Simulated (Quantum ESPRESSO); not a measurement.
## Short convergence ladders for Be (P-3m1, 2 atoms in the cell)

```
Be
1.0
    1.13928    -1.97328     0.00000
    1.13928     1.97328     0.00000
    0.00000     0.00000     3.56210
Be
2
Direct
  0.33333   0.66667   0.26404
  0.66667   0.33333   0.75000
```

Base method: PBE, PSlibrary PAW (PBE) pseudopotentials (plane waves; Quantum ESPRESSO).

Base settings: ecutwfc = 40 Ry; ecutrho = 240 Ry; occupations = smearing; smearing = fermi-dirac; degauss = 0.0073499 Ry; potentials = {Be: Be.pbe-n-kjpaw_psl.1.0.0.UPF}; K_POINTS = automatic 16 16 9 0 0 0; conv_thr = 1e-10 Ry; mixing_beta = 0.4.

The count of work is k-points × plane waves × bands × iterations; it is no time. Core times come from one kind of shared machine, to one figure; runs under 30 s give none.

**The k-point mesh at a smearing width of 0.3 eV**

In this ladder: degauss = 0.02205 Ry.

Only quantities that move along the ladder and can be compared are tabulated.

| K_POINTS | free energy less the last step's (meV/atom) | pressure (GPa) | largest difference of a force vector from the last step's (eV/Å) | count of work / last |
|---|---|---|---|---|
| automatic 6 6 3 0 0 0 | 44.14 | -1.03 | 0.002 | 0.0044 |
| automatic 7 7 4 0 0 0 | 35.61 | -0.67 | 0.000 | 0.010 |
| automatic 8 8 5 0 0 0 | 2.64 | -1.33 | 0.008 | 0.013 |
| automatic 10 10 6 0 0 0 | 6.90 | -1.24 | 0.001 | 0.026 |
| automatic 12 12 7 0 0 0 | -1.80 | -1.45 | 0.001 | 0.033 |
| automatic 15 15 8 0 0 0 | 0.19 | -1.40 | 0.000 | 0.070 |
| automatic 18 18 10 0 0 0 | 0.37 | -1.40 | 0.000 | 0.12 |
| automatic 22 22 12 0 0 0 | 0.00 | -1.41 | 0.000 | 0.20 |
| automatic 39 39 22 0 0 0 | 0.00 | -1.41 | 0.000 | 1.0 |

Coarsest K_POINTS that holds the forces within 0.005 eV/Å of the last step, with all finer ones: automatic 10 10 6 0 0 0, at 0.026 of the last step's count of work; the step before is off by 0.008 eV/Å.

Coarsest K_POINTS that holds the pressure within 0.5 GPa of the last step, with all finer ones: automatic 8 8 5 0 0 0, at 0.013 of the last step's count of work; the step before is off by 0.74 GPa.

Coarsest K_POINTS that holds the free energy within 1 meV/atom of the last step, with all finer ones: automatic 15 15 8 0 0 0, at 0.070 of the last step's count of work; the step before is off by 1.8 meV/atom.

**The width of Gaussian smearing**

In this ladder: smearing = gaussian; K_POINTS = automatic 26 26 15 0 0 0.

Narrow widths need finer meshes than wide ones, so the last steps can hold mesh noise.

Only quantities that move along the ladder and can be compared are tabulated; pressure and forces are left out, as mesh noise rules them at narrow widths.

```tsv
degauss	free energy less the last step's (meV/atom)	energy extrapolated to zero width less the last step's (meV/atom)
0.073499 Ry	-18.60	5.39
0.036749 Ry	-3.32	0.80
0.02205 Ry	-0.91	0.22
0.0147 Ry	-0.33	0.04
0.0073499 Ry	-0.07	-0.02
0.0036749 Ry	0.00	0.00
```

Widest degauss that holds the free energy within 2 meV/atom of the last step, with all finer ones: 0.02205 Ry; the step before is off by 3.3 meV/atom.

Widest degauss that holds the energy extrapolated to zero width within 0.5 meV/atom of the last step, with all finer ones: 0.02205 Ry; the step before is off by 0.80 meV/atom.

The extrapolation to zero width removes most of the smearing's effect on the energy.

**The width of cold smearing**

In this ladder: smearing = marzari-vanderbilt; K_POINTS = automatic 26 26 15 0 0 0.

Narrow widths need finer meshes than wide ones, so the last steps can hold mesh noise.

Only quantities that move along the ladder and can be compared are tabulated; pressure and forces are left out, as mesh noise rules them at narrow widths.

| degauss | free energy less the last step's (meV/atom) | core time / last (rough) |
|---|---|---|
| 0.073499 Ry | 8.78 | 1.0 |
| 0.036749 Ry | 1.52 | 0.7 |
| 0.02205 Ry | 0.33 | 0.8 |
| 0.0147 Ry | 0.07 | 0.8 |
| 0.0073499 Ry | -0.03 | 0.8 |
| 0.0036749 Ry | 0.00 | 1 |

Widest degauss that holds the free energy within 0.5 meV/atom of the last step, with all finer ones: 0.02205 Ry; the step before is off by 1.5 meV/atom.

On the base run: the starting cell has typed, rounded lattice constants, without a prior relaxation at this level. Its lattice was rescaled by up to half a per cent. One atom was moved a little off its site on purpose.

Left out of this page: 4 runs of the series outside the window shown, repeating another row's setting, or not comparable.
